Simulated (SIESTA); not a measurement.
## Worked example: self-consistent single point of AgCl (Fm-3m, 2 atoms in the cell) in SIESTA

Level of theory: GGA PBE, numerical atomic orbitals DZP, PseudoDojo PBE standard norm-conserving potentials (rewritten from UPF to PSML) (SIESTA 5.4.2).

Input:

```
# files in the folder: Ag.psml Cl.psml (PseudoDojo PBE standard)
SystemName  AgCl
SystemLabel agcl

NumberOfAtoms                2
NumberOfSpecies              2
%block ChemicalSpeciesLabel
  1 47 Ag
  2 17 Cl
%endblock ChemicalSpeciesLabel
LatticeConstant              1.0 Ang
%block LatticeVectors
     0.000000000    2.775000000    2.775000000
     2.775000000    0.000000000    2.775000000
     2.775000000    2.775000000    0.000000000
%endblock LatticeVectors
AtomicCoordinatesFormat      Bohr
%block AtomicCoordinatesAndAtomicSpecies
     0.000000000    0.000000000    0.000000000  1
     5.243989996    5.243989996    5.243989996  2
%endblock AtomicCoordinatesAndAtomicSpecies

XC.functional                GGA
XC.authors                   PBE
PAO.BasisSize                DZP
PAO.EnergyShift              0.005 Ry
MeshCutoff                   350 Ry
%block kgrid.MonkhorstPack
    8   0   0  0.0
    0   8   0  0.0
    0   0   8  0.0
%endblock kgrid.MonkhorstPack
OccupationFunction           FD
ElectronicTemperature        0.01 eV

MaxSCFIterations             150
SCF.Mixer.Method             Pulay
SCF.Mixer.Weight             0.25
SCF.Mixer.History            8
SCF.DM.Tolerance             1.0E-04
Diag.ParallelOverK           true
WriteForces                  true
Charge.Mulliken              end
```

Output, abridged:

```
reinit: Reading from file input.fdf

reinit: System Name: AgCl
reinit: System Label: agcl

coor:   Atomic-coordinates input format  =     Cartesian coordinates
coor:                                            (in Bohr units)

siesta: Atomic coordinates (Bohr) and species
siesta:      0.00000   0.00000   0.00000  1        1
siesta:      5.24399   5.24399   5.24399  2        2

siesta: System type = bulk

initatomlists: Number of atoms, orbitals, and projectors:      2    32    36

siesta: ******************** Simulation parameters ****************************
redata: Spin configuration                          = none
redata: Time-Reversal Symmetry                      = T
redata: Number of Atomic Species                    =        2
redata: Mesh Cutoff                                 =   350.0000 Ry
redata: Net charge of the system                    =     0.0000 |e|
redata: Min. number of SCF Iter                     =        0
redata: Max. number of SCF Iter                     =      150
redata: SCF convergence failure will abort job
redata: SCF mix quantity                            = Hamiltonian
redata: Mix DM or H after convergence               =   F
redata: Recompute H after scf cycle                 =   F
redata: Mix DM in first SCF step                    =   T
redata: No kicks to SCF
redata: DM Mixing Weight for Kicks                  =     0.5000
redata: Require Harris convergence for SCF          =   F
redata: Harris energy tolerance for SCF             =     0.000100 eV
redata: Require DM convergence for SCF              =   T
redata: DM tolerance for SCF                        =     0.000100
redata: Require EDM convergence for SCF             =   F
redata: EDM tolerance for SCF                       =     0.001000 eV
redata: Require H convergence for SCF               =   T
redata: Hamiltonian tolerance for SCF               =     0.001000 eV
redata: Require (free) Energy convergence for SCF   =   F
redata: (free) Energy tolerance for SCF             =     0.000100 eV
redata: Using DFT-D3 dispersion                     =   F
redata: Using Saved Data (generic)                  =   F
redata: Method of Calculation                       = Diagonalization
redata: Electronic Temperature                      =   116.0452 K
redata: Number of TDED substeps                     =        3
redata: Dynamics option                             = Single-point calculation
redata: Save all siesta data in one NC              =   F
redata: ***********************************************************************

%block SCF.Mixers
  Pulay
%endblock SCF.Mixers

%block SCF.Mixer.Pulay
  # Mixing method
  method pulay
  variant stable

  # Mixing options
  weight 0.2500
  weight.linear 0.2500
  history 8
%endblock SCF.Mixer.Pulay

DM_history_depth set to one: no extrapolation allowed by default for geometry relaxation
Size of DM history Fstack: 1
Total number of electrons:    26.000000
Total ionic charge:    26.000000

* ProcessorY, Blocksize:    1  33

* Orbital distribution balance (max,min):    32    32

k-point displ. along   1 input, could be:     0.00    0.50
k-point displ. along   2 input, could be:     0.00    0.50
k-point displ. along   3 input, could be:     0.00    0.50
 Kpoints in:          320 . Kpoints trimmed:          296

siesta: k-grid: Number of k-points = 296
siesta: k-points from Monkhorst-Pack grid
siesta: k-cutoff (effective) =    15.698 Ang
siesta: k-point supercell and displacements
siesta: k-grid:     8     0     0      0.000
siesta: k-grid:     0     8     0      0.000
siesta: k-grid:     0     0     8      0.000

diag: Algorithm                                     = D&C
diag: Parallel over k                               =   F
diag: Use parallel 2D distribution                  =   F
diag: Parallel block-size                           = 33
diag: Parallel distribution                         =     1 x     1
diag: Used triangular part                          = Lower
diag: Absolute tolerance                            =  0.100E-15
diag: Orthogonalization factor                      =  0.100E-05
diag: Memory factor                                 =  1.0000

superc: Internal auxiliary supercell:     7 x     7 x     7  =     343
superc: Number of atoms, orbitals, and projectors:    686  10976  12348

                        Single-point calculation

superc: Internal auxiliary supercell:     7 x     7 x     7  =     343
superc: Number of atoms, orbitals, and projectors:    686  10976  12348

outcell: Unit cell vectors (Ang):
        0.000000    2.775000    2.775000
        2.775000    0.000000    2.775000
        2.775000    2.775000    0.000000

outcell: Cell vector modules (Ang)   :    3.924443    3.924443    3.924443
outcell: Cell angles (23,13,12) (deg):     60.0000     60.0000     60.0000
outcell: Cell volume (Ang**3)        :     42.7385
new_DM -- step:     1
Initializing Density Matrix...

Attempting to read DM from file... Failed...
DM filled with atomic data:

InitMesh: MESH = 40 x 40 x 40 = 64000
InitMesh: Mesh cutoff (required, used) =   350.000   430.683 Ry

stepf: Fermi-Dirac step function

        iscf     Eharris(eV)        E_KS(eV)     FreeEng(eV)     dDmax    Ef(eV) dHmax(eV)
   scf:    1    -4659.792024    -4662.441321    -4662.441487  0.454797 -3.102146  9.440086
   scf:    2    -4665.524866    -4664.321269    -4664.321269  0.350116 -3.811978  2.777139
   scf:    3    -4664.551961    -4664.477949    -4664.477949  0.137400 -3.754195  0.288500
   scf:    4    -4664.467203    -4664.475618    -4664.475618  0.050694 -4.020159  0.478582
   scf:    5    -4664.428467    -4664.463201    -4664.463201  0.083310 -3.967145  0.933303
   scf:    6    -4664.485767    -4664.479860    -4664.479860  0.058671 -3.889179  0.040196
   scf:    7    -4664.479906    -4664.479890    -4664.479890  0.002052 -3.878445  0.004948
mix: Pulay -- inversion failed, > SVD [rank/size] 4 / 6
   scf:    8    -4664.479891    -4664.479890    -4664.479890  0.000223 -3.877278  0.001235
mix: Pulay -- inversion failed, > SVD [rank/size] 4 / 7
   scf:    9    -4664.479890    -4664.479890    -4664.479890  0.000021 -3.877170  0.000889

SCF Convergence by DM+H criterion
max |DM_out - DM_in|         :     0.0000205090
max |H_out - H_in|      (eV) :     0.0008888563
SCF cycle converged after 9 iterations

Using DM_out to compute the final energy and forces

siesta: E_KS(eV) =            -4664.4799

siesta: E_KS - E_eggbox =     -4664.4799

siesta: Atomic forces (eV/Ang):
     1   -0.000000   -0.000000   -0.000000
     2    0.000000    0.000000    0.000000
   Tot   -0.000000   -0.000000   -0.000000
   Max    0.000000
   Res    0.000000    sqrt( Sum f_i^2 / 3N )
   Max    0.000000    constrained

Stress tensor Voigt[x,y,z,yz,xz,xy] (kbar):       -7.79       -7.79       -7.79       -0.11       -0.11       -0.11
(Free)E + p*V (eV/cell)    -4664.2722
Target enthalpy (eV/cell)    -4664.4799

siesta: Program's energy decomposition (eV):
siesta: Ebs     =      -690.157867
siesta: Eions   =      6317.452658
siesta: Ena     =       774.641856
siesta: Ekin    =      1605.859094
siesta: Enl     =         4.386568
siesta: Eso     =         0.000000
siesta: Edftu   =         0.000000
siesta: DEna    =        20.780944
siesta: DUscf   =         0.495739
siesta: DUext   =         0.000000
siesta: Ex      =      -709.700335
siesta: Ec      =       -43.491098
siesta: Exc     =      -753.191433
siesta: Eharris =     -4664.479890
siesta: Etot    =     -4664.479890
siesta: FreeEng =     -4664.479890

siesta: Stress tensor (static) (eV/Ang**3):
siesta:    -0.004860   -0.000071   -0.000071
siesta:    -0.000071   -0.004860   -0.000071
siesta:    -0.000071   -0.000071   -0.004860

siesta: Cell volume =         42.738469 Ang**3

siesta: Pressure (static):
siesta:                Solid            Molecule  Units
siesta:           0.00005294          0.00005294  Ry/Bohr**3
siesta:           0.00486045          0.00486045  eV/Ang**3
siesta:           7.78730469          7.78730413  kBar

mulliken: Atomic and Orbital Populations:

Species: Ag
Atom  Qatom  Qorb
               4s      5s      5s      4py     4pz     4px     5py     5pz
               5px     4dxy    4dyz    4dz2    4dxz    4dx2-y2 4dxy    4dyz
               4dz2    4dxz    4dx2-y2
   1 18.930   2.000   0.669  -0.159   2.002   2.002   2.002   0.186   0.186
              0.186   1.962   1.962   1.895   1.962   1.895   0.011   0.011

              0.073   0.011   0.073

Species: Cl
Atom  Qatom  Qorb
               3s      3s      3py     3pz     3px     3py     3pz     3px
               3Pdxy   3Pdyz   3Pdz2   3Pdxz   3Pdx2-y2
   2  7.070   1.815   0.055   1.612   1.612   1.612   0.088   0.088   0.088
              0.016   0.016   0.026   0.016   0.026

mulliken: Qtot =       26.000

Mulliken Atomic Populations:
Atom #   charge [q] valence [e]  Species
     1     0.069844   18.930156  Ag
     2    -0.069844    7.069844  Cl
 Total    -0.000000
```

The run converged in 9 iterations.

The starting cell has typed, rounded lattice constants, without a prior relaxation at this level. Values carry the incompleteness of an atom-centred basis.
